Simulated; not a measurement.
MgO2H2 (P-3m1, No. 164), treated with LDA (PAW).

Settings: plane-wave cutoff 520 eV, 12×12×8 k mesh (along the axes of the cell as run), Fermi–Dirac smearing 0.01 eV, scalar-relativistic PAW data made under PBE.

On both sides of the equilibrium volume: at 7.241 Å³/atom the pressure is 1.51 GPa and the direct gap at Γ 4.797 eV; at 7.536 Å³/atom they are -1.27 GPa and 4.541 eV. The fitted bulk modulus is 68.8 GPa.

Question: Work out the volume deformation potential of this gap and its pressure coefficient, in two ways.

Answer: a_V = dE_g/d ln V = (4.541 − 4.797)/ln(7.536/7.241) = -6.41 eV. Since dP = −B d ln V, dE_g/dP = −a_V/B = 93 meV/GPa. Straight from the pressures: (4.797 − 4.541)/(1.51 − (-1.27)) = 92 meV/GPa. At this level and over this range the gap at Γ widens under pressure.

Note: the volume lies 9 % below that of the published cell.
